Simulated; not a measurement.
# Quick settings and what they miss: SrTiO3 (P1, 10 atoms in the cell)

Self-consistent single point.

```
SrTiO3
1.0
   -2.76579     2.76579     3.91472
    2.76579    -2.76579     3.91472
    2.76579     2.76579    -3.91472
Sr Ti O
2 2 6
Direct
  0.75087   0.24735   0.49948
  0.24678   0.75104   0.50766
  0.99691   0.00145   0.00061
  0.49773   0.49968   0.99710
  0.23669   0.73753   0.97868
  0.76431   0.26458   0.01402
  0.73669   0.75592   0.49501
  0.26706   0.24325   0.50238
  0.75396   0.74962   0.00264
  0.24901   0.24959   0.00240
```

Method: PBEsol, default PAW files made with PBE (plane waves).

Base settings: basis.ecutwfc = 420 eV; kpoints.mp_grid.grid = 5 5 6; hamiltonian.xc = pbesol; hamiltonian.pseudopotentials = {kind: paw} (the program's default PAW files); scf.occupations.method = gaussian; scf.occupations.width = 0.02 eV.

Tight run (finer mesh or higher cutoff; not a proven limit): basis.ecutwfc: 420 eV → 590 eV; kpoints.mp_grid.grid: 5 5 6 → 7 7 9; scf.convergence.dr2_threshold: default (1e-07 eV) → 1e-09 eV. It gave top of the valence band (on the code's own zero) 9.75 eV; gap on the k-point mesh 1.85 eV; pressure -2.96 GPa; largest force (vector length) 0.427 eV/Å.

Quick runs, as changes from the base:
- A: the base itself
- B: basis.ecutwfc: 420 eV → 250 eV; kpoints.mp_grid.grid: 5 5 6 → 3 3 3; kpoints.mp_grid.shift: default → 0.5 0.5 0.5
- C: basis.ecutwfc: 420 eV → 210 eV; kpoints.mp_grid.grid: 5 5 6 → 4 4 4; scf.occupations.method: gaussian → cold; scf.occupations.width: 0.02 eV → 0.272 eV; width narrowed by the program to 0.2090 eV
- D: basis.ecutwfc: 420 eV → 295 eV; kpoints.mp_grid.grid: 5 5 6 → 4 4 4; scf.occupations.method: gaussian → methfessel_paxton; scf.occupations.width: 0.02 eV → 0.136 eV
- E: basis.ecutwfc: 420 eV → 210 eV; kpoints.mp_grid.grid: 5 5 6 → 2 2 2; hamiltonian.xc: pbesol → lda; scf.occupations.method: gaussian → cold; scf.occupations.width: 0.02 eV → 0.272 eV; width narrowed by the program to 0.1720 eV [LDA (PW92)]

Dashes: energy of E, another energy zero.

Gaps are read on each run's own mesh, which may miss the band edges.

† marks runs with another functional, U, potentials or spin treatment: their distance from the tight run is not a convergence error alone.

The count of work is k-points × plane waves × bands × iterations; it is no time. 

Pressures in the table are the program's without its Pulay estimate, at a fixed set of plane waves; the tight run's value above holds the estimate.

The starting cell comes from a database of computed structures (which also holds hypothetical and non-ambient phases and stackings), without a prior relaxation at this level. Its atoms were displaced at random from the sites of space group no. 140.

| run | energy less tight (meV/atom) | pressure less tight (GPa) | largest miss in a force vector (eV/Å) | gap on the mesh less tight (eV) | count of work / tight |
|---|---|---|---|---|---|
| A | 3.9 | -0.60 | 0.001 | 0.000 | 0.18 |
| B | 1260.6 | -80.28 | 0.132 | 0.131 | 0.015 |
| C | 3673.8 | -179.43 | 0.254 | -0.294 | 0.046 |
| D | 379.4 | -30.68 | 0.049 | -0.062 | 0.045 |
| E† | – | -190.69 | 0.266 | -0.468 | 0.0092 |

Among the runs at the tight run's level, the energy misses run from 3.9 to 3673.8 meV/atom.

Left out of this page: 1 run of the series outside the window shown, repeating another row's setting, or not comparable.

Keys are those of the program.
